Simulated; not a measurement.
Worked energetics: alpha-Al2O3(0001), fully hydroxylated

Periodic model of alpha-Al2O3(0001), fully hydroxylated, 3 oxygen layers (cell 8.3 x 8.3 Å; k mesh 1x1x1). The numbers are results of PBE-D3(BJ) (plane waves to 420 eV, PAW), not measurements. The slab states were run without spin polarisation. No Hubbard U. Static barriers from climbing-image NEB or a saddle search; ends from one prepared geometry each; cell and mesh not converged. The saddle order is not shown.

Step: H2O attacks the fragment of NbCl5 (once exchanged) and HCl forms, starting from the surface left by an earlier step (NbCl5 exchanges a ligand with a surface O-H group and HCl forms), after HCl has left.

The adsorption energy of H2O at the start, against the free H2O and the surface before it arrives, is -0.17 eV.

Total energies of the cell in eV (only differences have meaning):

```csv
state,energy (eV)
start,-31569.619
top of the barrier,-31568.898
end,-31569.710
```

**Question.** Work out the barrier, the reaction energy, the back barrier, whether reaction or desorption wins, the rate at 573 K and the temperature at which it reaches one per second, for an assumed prefactor of 1e13 per second.

**Answer.** Barrier = -31568.898 - (-31569.619) = 0.72 eV. Reaction energy = -31569.710 - (-31569.619) = -0.09 eV. Back barrier = -31568.898 - (-31569.710) = 0.81 eV.
Against the free H2O and the slab the top lies at adsorption energy + barrier = -0.17 + 0.72 = +0.55 eV, above the separated reactants, so on energy alone an adsorbed molecule leaves more readily than it reacts.
With equal prefactors, reaction over desorption at 573 K = exp((0.17 - 0.72) / 0.0494) = about 10^-4.8; desorption usually has the larger prefactor, which lowers this ratio.
With an assumed prefactor of 1e13 per second, the rate at 573 K (kT = 0.0494 eV) is 1e13 x exp(-0.72 / 0.0494) = about 10^6.7 per second, and it reaches one per second at T = 0.72 / (8.617e-5 x ln 1e13) = about 280 K. This rate is for a molecule that stays adsorbed; most leave first. Zero-point energy and tunnelling are left out. At the top the hydrogen is still on the water's oxygen (O-H 1.01 Å) while the Nb-Cl distance has grown to 3.47 Å, so the climb is mainly chloride leaving niobium, and tunnelling of the hydrogen should matter little.

Here NbCl5 is the monomer.
